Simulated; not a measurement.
Start of a relaxation of zinc blende CdS, (110) cell, strained to ZnSe (CdS held in this type, which need not be the stable form; held in plane at the lattice of ZnSe):

```yaml
crystal:
  lattice:
    - [4.05397, 0.00000, 0.00000]
    - [0.00000, 5.73216, 0.00000]
    - [0.00000, 0.00000, 4.29410]
  atoms:
    - { symbol: Cd, position: [0.00000, 0.00000, 0.00000] }
    - { symbol: S, position: [0.50000, 0.25000, 0.00000] }
    - { symbol: Cd, position: [0.50000, 0.50000, 0.50000] }
    - { symbol: S, position: [0.00000, 0.75000, 0.50000] }
```

Level of theory: PBE (plane waves to 420 eV, PAW). Spin–orbit coupling is left out. Its k-point mesh 8×6×7, Fermi–Dirac width 0.01 eV.

Held fixed: cell quantities a, b, angles; free forces relaxed under 0.01 eV/Å.

What does it relax into, and how much energy is released?

The energy falls by 0.032 eV, and the end has space group Imm2, which the start had and the run cannot lower.

```yaml
crystal:
  lattice:
    - [4.05397, 0.00000, 0.00000]
    - [0.00000, 5.73216, 0.00000]
    - [0.00000, 0.00000, 4.32803]
  atoms:
    - { symbol: Cd, position: [0.00000, 0.99237, 0.00000] }
    - { symbol: S, position: [0.50000, 0.25763, 0.00000] }
    - { symbol: Cd, position: [0.50000, 0.49237, 0.50000] }
    - { symbol: S, position: [0.00000, 0.75763, 0.50000] }
```
